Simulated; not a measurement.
V_W in monolayer 1H WS2 (start: the W site; 48-site cell, 3×3×1 Γ-centred sampling), charge 0. These are PBE, PAW (plane waves to 420 eV) values and carry that method's errors.

| Property | Value |
|---|---|
| total energy of the defect cell | -184671.6060 eV |
| total energy of the perfect cell | -195062.9916 eV |
| μ(W) in bcc W, atoms added −1 | -10384.8208 eV |
| Δμ(W), S-rich | -2.516 eV |

Problem. Work out the formation energy.

Solution. E_f = E(defect) − E(perfect) − Σ n μ = 10391.386 − (10387.337) = 4.05 eV.
